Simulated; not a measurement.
A free triangular strip chain of Os atoms, off equilibrium:

```xyz
2
Lattice="13.5000 0.0000 0.0000 0.0000 11.0000 0.0000 0.0000 0.0000 2.4300" Properties=species:S:1:pos:R:3 pbc="T T T"
Os     5.7375     5.5000     0.0000
Os     7.7625     5.5000     1.2150
```
Starting moments (μB, in the order of the record's atoms Os Os): 1.0 1.0.

Computed with PBE (plane waves to 420 eV, PAW). Mesh 1×1×124. Collinear spin, started with parallel moments. Periodic along z alone, with about 11 Å of vacuum beside it. A hypothetical model. Values not marked SOC lack spin–orbit coupling. No Hubbard term is applied. Fermi–Dirac width 0.02 eV.

Q: What forces act on the atoms (eV/Å, in the order given)?

A: 
```json
[
 {"atom": "Os1", "Fx": "-1.900", "Fy": "0.000", "Fz": "0.000"},
 {"atom": "Os2", "Fx": "1.900", "Fy": "0.000", "Fz": "0.000"}
]
```
